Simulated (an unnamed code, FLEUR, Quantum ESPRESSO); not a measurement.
**Code comparison for HfAu₂ (I4/mmm, 3 atoms in the cell)**

Self-consistent single point.

```
CELL_PARAMETERS angstrom
     -1.73013     1.73013     4.25131
      1.73013    -1.73013     4.25131
      1.73013     1.73013    -4.25131
ATOMIC_POSITIONS crystal
  Hf 0.00000 0.00000 0.00000
  Au 0.66735 0.66735 0.00000
  Au 0.33265 0.33265 0.00000
```

Shared settings, as the unnamed code writes them: kpoints.mp_grid.grid = 3 3 3; scf.occupations.method = fermi_dirac; scf.occupations.width = 0.1 eV. Potentials and cutoffs stand in the table.

```json
[
 {"code": "Quantum ESPRESSO", "model": "LDA (PZ), GBRV 1.5 ultrasoft (LDA) pseudopotentials", "pressure (GPa)": "5.33", "largest force (eV/Å)": "0.294", "cutoff": "40 Ry"},
 {"code": "unnamed code", "model": "LDA (PW92), PAW files made with PBE", "pressure (GPa)": "6.14", "largest force (eV/Å)": "0.304", "cutoff": "420 eV"},
 {"code": "FLEUR", "model": "LDA (Perdew-Zunger), all-electron FLAPW (FLEUR), scalar-relativistic valence", "pressure (GPa)": "–", "largest force (eV/Å)": "0.310", "cutoff": "Kmax 4 1/bohr"}
]
```

A dash marks a value that a program does not give, or that is left out as unsure.

On the unnamed code's run: spin-orbit coupling is off.

The spread over the programs that give each value: pressure within 0.81 GPa; largest force within 0.016 eV/Å.

FLEUR treats all electrons, but the usual bases taken here (sphere radii, linearisation, local orbitals, empty states) were not tested for convergence, so the values are no reference for the others. The unnamed code's pressure is given at a fixed set of plane waves, as the other plane-wave codes print theirs; with its correction for the finite basis it is 6.19 GPa. The same LDA comes in different parametrisations, which differ slightly.

On the base mesh (11 11 11) the same programs gave: the unnamed code pressure 6.60 GPa, largest force 0.096 eV/Å; Quantum ESPRESSO pressure 5.77 GPa, largest force 0.087 eV/Å.

Most of the force in the table thus comes from the coarse mesh, and the programs' agreement on it doesn't make it converged: the table only compares the programs at equal settings.

The starting cell comes from a database of computed structures (which also holds hypothetical and non-ambient phases and stackings), without a prior relaxation at this level. Its lattice was rescaled by a random factor within 2.5 % of one.

Keys are those of the unnamed code.
